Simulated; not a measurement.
# H on monolayer hBN, one in a 3x3 cell, started at the site 'hollow B'

Calculation: PBE (plane waves to 420 eV, PAW).

Set-up: 19 atoms; mesh 3x3x1; 0.01 eV smearing; dipole correction on; 1 atoms held, the rest relaxed; no symmetry held; spin-polarised, ending with about 1.0 μB a cell; orders that need a larger cell were not tried, no spin-orbit, no U, no dispersion correction. At the end it is bonded to B. In PBE it is, or lies within 0.03 eV of, the lowest of the starts that converged.

```
Property                                                                                                                       Result
--------------------------------------------------------------------------------------  ---------------------------------------------
adsorption energy against ½ H2(g)                                                                                             2.28 eV
gap of the slab on its k-mesh                                                                                                 0.76 eV
highest filled level below the top vacuum level                                                                               5.46 eV
change of the step from the bottom to the top vacuum level, against the clean slab                                          -0.052 eV
energy released by relaxation                                                                                                 1.84 eV
height of the binding atom over the mean of the host atoms within 0.3 Å of the top one                                        1.597 Å
magnetic moment of the cell                                                                                                   1.00 μB
nearest host atoms of the binding atom                                                          B at 1.36 Å, N at 2.17 Å, N at 2.17 Å
largest move of a host atom                                                                                                    0.26 Å
note                                                                                    the adsorbate left its starting site by 0.7 Å
cost                                                                                                           roughly 3 core-minutes
```

A negative adsorption energy means that the adsorbate is more stable on the surface than in its reference.
